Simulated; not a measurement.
A periodic model of amorphous In9Ga9Zn9O35F2:

```yaml
crystal:
  lattice:
    - [9.99654, 0.18174, 0.08678]
    - [0.18174, 9.49793, -0.00958]
    - [0.08678, -0.00958, 8.88864]
  atoms:
    - { symbol: In, position: [0.49665, 0.31878, 0.23511] }
    - { symbol: In, position: [0.20837, 0.51954, 0.03516] }
    - { symbol: In, position: [0.30285, 0.41055, 0.61500] }
    - { symbol: In, position: [0.13957, 0.84960, 0.28140] }
    - { symbol: In, position: [0.79915, 0.86867, 0.67486] }
    - { symbol: In, position: [0.66618, 0.18399, 0.56492] }
    - { symbol: In, position: [0.79652, 0.51862, 0.87534] }
    - { symbol: In, position: [0.55317, 0.03842, 0.98711] }
    - { symbol: In, position: [0.79985, 0.03811, 0.26759] }
    - { symbol: Ga, position: [0.49376, 0.36426, 0.86067] }
    - { symbol: Ga, position: [0.04325, 0.52700, 0.38818] }
    - { symbol: Ga, position: [0.86221, 0.66177, 0.17229] }
    - { symbol: Ga, position: [0.98062, 0.31984, 0.10307] }
    - { symbol: Ga, position: [0.73282, 0.54910, 0.50214] }
    - { symbol: Ga, position: [0.15794, 0.23458, 0.38859] }
    - { symbol: Ga, position: [0.29662, 0.86101, 0.89729] }
    - { symbol: Ga, position: [0.47588, 0.96590, 0.31979] }
    - { symbol: Ga, position: [0.23951, 0.10958, 0.09011] }
    - { symbol: Zn, position: [0.98022, 0.34008, 0.66252] }
    - { symbol: Zn, position: [0.05469, 0.01095, 0.59724] }
    - { symbol: Zn, position: [0.36916, 0.62593, 0.34705] }
    - { symbol: Zn, position: [0.85099, 0.13087, 0.88656] }
    - { symbol: Zn, position: [0.39649, 0.07982, 0.67568] }
    - { symbol: Zn, position: [0.53394, 0.64395, 0.03483] }
    - { symbol: Zn, position: [0.00548, 0.82813, 0.93921] }
    - { symbol: Zn, position: [0.50321, 0.68421, 0.69895] }
    - { symbol: Zn, position: [0.16233, 0.69944, 0.64684] }
    - { symbol: O, position: [0.31548, 0.33610, 0.39201] }
    - { symbol: O, position: [0.41069, 0.51991, 0.14712] }
    - { symbol: O, position: [0.47588, 0.79814, 0.89976] }
    - { symbol: O, position: [0.98192, 0.52226, 0.07113] }
    - { symbol: O, position: [0.40874, 0.11196, 0.18739] }
    - { symbol: O, position: [0.71402, 0.59376, 0.08977] }
    - { symbol: O, position: [0.96252, 0.97954, 0.79070] }
    - { symbol: O, position: [0.16614, 0.29090, 0.06766] }
    - { symbol: O, position: [0.31528, 0.42589, 0.84893] }
    - { symbol: O, position: [0.06668, 0.82507, 0.50693] }
    - { symbol: O, position: [0.68692, 0.04928, 0.79196] }
    - { symbol: O, position: [0.93398, 0.83880, 0.16512] }
    - { symbol: O, position: [0.18057, 0.70295, 0.87499] }
    - { symbol: O, position: [0.17520, 0.92881, 0.04439] }
    - { symbol: O, position: [0.88777, 0.15395, 0.10069] }
    - { symbol: O, position: [0.57641, 0.26576, 0.01013] }
    - { symbol: O, position: [0.66818, 0.71915, 0.58378] }
    - { symbol: O, position: [0.35444, 0.62367, 0.57351] }
    - { symbol: O, position: [0.36008, 0.82375, 0.29059] }
    - { symbol: O, position: [0.48376, 0.27338, 0.67065] }
    - { symbol: O, position: [0.87076, 0.61022, 0.37713] }
    - { symbol: O, position: [0.78500, 0.39023, 0.61069] }
    - { symbol: O, position: [0.14679, 0.07192, 0.28714] }
    - { symbol: O, position: [0.12542, 0.20107, 0.59637] }
    - { symbol: O, position: [0.62954, 0.93435, 0.18433] }
    - { symbol: O, position: [0.00898, 0.34429, 0.32527] }
    - { symbol: O, position: [0.09465, 0.50097, 0.58884] }
    - { symbol: O, position: [0.83265, 0.03021, 0.50320] }
    - { symbol: O, position: [0.16766, 0.61891, 0.26832] }
    - { symbol: O, position: [0.91370, 0.32753, 0.87333] }
    - { symbol: O, position: [0.58621, 0.52859, 0.82966] }
    - { symbol: O, position: [0.66379, 0.22133, 0.33372] }
    - { symbol: O, position: [0.51273, 0.01836, 0.51345] }
    - { symbol: O, position: [0.87572, 0.71108, 0.82050] }
    - { symbol: O, position: [0.35752, 0.06401, 0.89265] }
    - { symbol: F, position: [0.57860, 0.50453, 0.39506] }
    - { symbol: F, position: [0.26975, 0.90742, 0.68289] }
```

Methods: PBE, scalar-relativistic without spin-orbit coupling; r2SCAN, scalar-relativistic without spin-orbit coupling; HSE06, scalar-relativistic without spin-orbit coupling. Neutral PBE cell, which sets geometry, pressure and energy: sampling: a 2×2×2 Γ-centred mesh; Fermi-Dirac width 0.02 eV; no spin polarisation. Exact exchange is cut at the faces of this 9 Å cell, which leaves hybrid gaps a finite-size error.

Preparation: random packing, a CHGNet melt and quench, and a DFT relaxation. O and F atoms were pushed apart during the dynamics, to hinder bonds among them. The hot cell started wider than the set density and was brought back towards it in steps. It is the lowest in DFT energy of 2 quenches. It is a model cell: composition and starting density were chosen by hand, and all elements were melted together. No dispersion term was used. Cooling ran many orders faster than in experiment, which tends to leave more defects and strain. Values belong to this one cell and scatter from quench to quench. Volume and shape were free in the relaxation.

**Question.** Give the pressure and the spacing of the highest filled and lowest empty levels.

**Answer.** 
Pressure on a 2×2×2 Γ-centred mesh: 0.14 GPa
Largest force and stress component on that mesh (the relaxation ran on the zone centre alone): 0.06 eV/Å and 0.3 GPa
Gap on a 2×2×2 Γ-centred mesh (PBE): 1.00 eV
Gap at the zone centre (PBE): 0.98 eV
Gap at the zone centre (r2SCAN): 1.45 eV
Gap at the zone centre (HSE06): 2.59 eV
Distance between the nearest levels spread over more than a fifth of the atoms or a third of the atoms of their main element (six at least) (PBE, zone centre): 0.98 eV

**Question.** At PBE and the zone centre, how localised are the states just below and above the Fermi level (participation number: the atoms over which a state spreads)?

**Answer.** The highest filled state is spread over 18.2 atoms' worth, largest on O61, with weights by element (charge in smoothed Voronoi cells) O 0.83, Zn 0.14, In 0.02. The lowest empty state is spread over 56.4 atoms' worth, largest on In9, with weights by element (charge in smoothed Voronoi cells) O 0.48, In 0.23, Zn 0.15.

Cut-offs for bonds: In-In 3.12 Å, In-Ga 2.90 Å, In-Zn 2.90 Å, In-O 2.84 Å, In-F 2.39 Å, Ga-Ga 2.68 Å, Ga-Zn 2.68 Å, Ga-O 2.32 Å, Ga-F 2.15 Å, Zn-Zn 2.68 Å, Zn-O 2.54 Å, Zn-F 2.15 Å, O-O 1.58 Å, O-F 1.48 Å, F-F 1.37 Å. Two cations that share two anions don't count as bonded, nor two that share one unless they lie closer than In-In 3.04 Å, In-Ga 2.82 Å, In-Zn 2.82 Å, Ga-Ga 2.61 Å, Ga-Zn 2.61 Å, Zn-Zn 2.61 Å.

Added carriers, by PBE, scalar-relativistic without spin-orbit coupling on the zone centre alone. Charged cells keep the cell fixed and stand in a uniform background, with no image correction, at a width of 0.01 eV; where the count is odd the moment is locked at 1 μB, unless the neutral cell bore moments. Each starts from the undistorted neutral geometry alone. PBE's self-interaction favours spread-out carriers, so it can miss traps that a hybrid finds.

**Question.** What happens at PBE when the cell takes an extra electron and the atoms relax?

**Answer.** Relaxation lowers the charged cell by 0.01 eV. The largest moves are Zn23 0.04 Å, Zn20 0.04 Å, O49 0.03 Å, In7 0.03 Å. The level that holds the added charge spreads over 56.2 atoms' worth, most on In9 (weight 0.03): a carrier spread over the cell. No bond crosses its cut-off with a change of over 0.15 Å (metal-metal contacts aside). Made neutral again at that geometry, the cell lies +0.01 eV from the neutral start.

**Question.** What happens at PBE when the cell takes a hole and the atoms relax?

**Answer.** Relaxation lowers the charged cell by 0.06 eV. The largest moves are O59 0.08 Å, In6 0.05 Å, O41 0.05 Å, In7 0.05 Å. The level that was emptied spreads over 16.6 atoms' worth, most on O59 (weight 0.13): a carrier spread over the cell. No bond crosses its cut-off with a change of over 0.15 Å (metal-metal contacts aside). Made neutral again at that geometry, the cell lies +0.08 eV from the neutral start.
